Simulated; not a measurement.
**Response to strain in Sc**

Consider Sc in the hcp (Mg type) structure (space group P6_3/mmc, No. 194; relaxed with 0.1 eV smearing).

```xyz
2
Lattice="3.3179 0.0000 0.0000 -1.6590 2.8734 0.0000 0.0000 0.0000 5.1860" Properties=species:S:1:pos:R:3 pbc="T T T"
Sc     1.6590     0.9578     3.8895
Sc     0.0000     1.9156     1.2965
```

Cartesian axes are those of the cell as printed.

Strains are applied to the cell and any free atomic positions relax.

Computed with PBE (plane waves to 420 eV, PAW, without spin-orbit coupling).

Notes on the quantities. energy relative to the base: free energy F; pressure: mean of the normal stresses, compression positive.

| variant | energy relative to the base | shortest interatomic distance | pressure |
|---|---|---|---|
| base | 0 meV/atom | 3.224 Å | 0.0 GPa |
| uniaxial strain ε_xx = −3.00 % | +7.2 meV/atom | 3.202 Å | 1.8 GPa |
| uniaxial strain ε_xx = −2.50 % | +5.0 meV/atom | 3.205 Å | 1.5 GPa |
| uniaxial strain ε_xx = −2.00 % | +3.2 meV/atom | 3.209 Å | 1.2 GPa |
| uniaxial strain ε_xx = −1.50 % | +1.8 meV/atom | 3.213 Å | 0.9 GPa |
| uniaxial strain ε_xx = −1.00 % | +0.8 meV/atom | 3.216 Å | 0.6 GPa |
| uniaxial strain ε_xx = +0.50 % | +0.2 meV/atom | 3.226 Å | -0.3 GPa |
| uniaxial strain ε_xx = +1.50 % | +1.6 meV/atom | 3.231 Å | -0.8 GPa |
| uniaxial strain ε_xx = +2.00 % | +2.9 meV/atom | 3.234 Å | -1.0 GPa |
| uniaxial strain ε_xx = +2.50 % | +4.5 meV/atom | 3.236 Å | -1.3 GPa |

No phonon test of stability was made. The final runs are not spin-polarised.

The program is a first-principles code.
